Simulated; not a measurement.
Given:

```
CELL_PARAMETERS angstrom
      0.00000     3.07256     3.07256
      3.07256     0.00000     3.07256
      3.07256     3.07256     0.00000
ATOMIC_POSITIONS crystal
  Cd 0.00000 0.00000 0.00000
  Te 0.25000 0.25000 0.25000
```

Calculation: PBEsol with spin-orbit coupling, rigid bands (plane waves, PAW). Condition of this run: hydrostatic pressure 10 GPa (the target of the relaxation). The zinc-blende structure is kept, though real CdTe transforms to denser phases well below this pressure, so the cell is hypothetical. Geometry: cell and atoms relaxed with PBEsol, then loaded as said.

### Question
What conductivity effective mass do dilute electrons have at 300 K?

### Answer
0.085 mₑ.

### Question
What conductivity effective mass do dilute holes have at 300 K?

### Answer
0.40 mₑ.

### Question
And the band gap?

### Answer
0.86 eV at this level; semilocal functionals usually fall short of the measured gap.

Rigid bands, one relaxation time for all states, no polarons.
